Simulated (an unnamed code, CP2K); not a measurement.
An unnamed-code input for a self-consistent single point of AgCl (Fm-3m, 2 atoms in the cell) (DFT, PBEsol, plane waves, PAW files made with PBE):

Unnamed-code input:
```yaml
crystal:
  lattice:
    - [0.000000, 2.772665, 2.772665]
    - [2.772665, 0.000000, 2.772665]
    - [2.772665, 2.772665, 0.000000]
  atoms:
    - { symbol: Ag, position: [0.000000, 0.000000, 0.000000] }
    - { symbol: Cl, position: [0.500000, 0.500000, 0.500000] }
kpoints:
  mp_grid: { grid: [10, 10, 10] }
hamiltonian:
  xc: pbesol
  pseudopotentials: { paw: { folder: ./paw }, kind: paw }
scf:
  occupations: { method: fixed }
output:
  forces: true
  eigenvalues: true
  stress: true
```

### Question
Give the CP2K input for the same structure, mesh, smearing and functional.

### Answer
This is the input that was run; spellings and numerical settings could be chosen otherwise.

```
&GLOBAL
  PROJECT agcl
  RUN_TYPE ENERGY_FORCE
  PRINT_LEVEL LOW
&END GLOBAL
&FORCE_EVAL
  METHOD Quickstep
  STRESS_TENSOR ANALYTICAL
  &DFT
    BASIS_SET_FILE_NAME BASIS_MOLOPT
    POTENTIAL_FILE_NAME GTH_POTENTIALS
    &QS
      METHOD GPW
      EPS_DEFAULT 1E-10
    &END QS
    &MGRID
      CUTOFF 500
      REL_CUTOFF 50
      NGRIDS 5
    &END MGRID
    &SCF
      SCF_GUESS ATOMIC
      EPS_SCF 1E-7
      MAX_SCF 100
      ADDED_MOS 4
      &DIAGONALIZATION
        ALGORITHM STANDARD
      &END DIAGONALIZATION
      &MIXING
        METHOD BROYDEN_MIXING
        ALPHA 0.4
        NBUFFER 8
        BETA 1.5
      &END MIXING
    &END SCF
    &KPOINTS
      SCHEME MONKHORST-PACK 10 10 10
      GAMMA_CENTERED T
    &END KPOINTS
    &XC
      &XC_FUNCTIONAL
        &PBE
          PARAMETRIZATION PBESOL
        &END PBE
      &END XC_FUNCTIONAL
    &END XC
    &PRINT
      &MO
        EIGENVALUES T
        OCCUPATION_NUMBERS T
        NDIGITS 8
        FILENAME mo
        &EACH
          QS_SCF 0
        &END EACH
        ADD_LAST NUMERIC
      &END MO
      &MULLIKEN OFF
      &END MULLIKEN
    &END PRINT
  &END DFT
  &SUBSYS
    &CELL
      A 3.92114000 0.00000000 0.00000000
      B 1.96057000 3.39580700 0.00000000
      C 1.96057000 1.13193600 3.20159800
      PERIODIC XYZ
    &END CELL
    &COORD
      SCALED
      Ag       0.00000000     0.00000000     0.00000000
      Cl       0.50000000     0.50000000     0.50000000
    &END COORD
    &KIND Ag
      BASIS_SET DZVP-MOLOPT-SR-GTH-q11
      POTENTIAL GTH-PBE-q11
    &END KIND
    &KIND Cl
      BASIS_SET DZVP-MOLOPT-SR-GTH-q7
      POTENTIAL GTH-PBE-q7
    &END KIND
  &END SUBSYS
  &PRINT
    &FORCES ON
    &END FORCES
    &STRESS_TENSOR ON
    &END STRESS_TENSOR
  &END PRINT
&END FORCE_EVAL
```

Basis settings and potentials, where a program has them, do not carry over. This input uses DFT PBEsol, GPW, DZVP-MOLOPT-SR-GTH basis, GTH-PBE potentials (GTH_POTENTIALS). Both were run: pressure -2.63 GPa in the unnamed code and -1.65 in CP2K; gap on the mesh 0.733 eV in the unnamed code and 0.650 in CP2K. The unnamed code's pressure is the one without its finite-basis correction.

On the unnamed code: the starting cell comes from a database of computed structures (which also holds hypothetical and non-ambient phases and stackings), without a prior relaxation at this level.

On CP2K: the starting cell comes from a database of computed structures (which also holds hypothetical and non-ambient phases and stackings), without a prior relaxation at this level. Values carry the incompleteness of an atom-centred basis. The potentials were made for another functional than the one used.
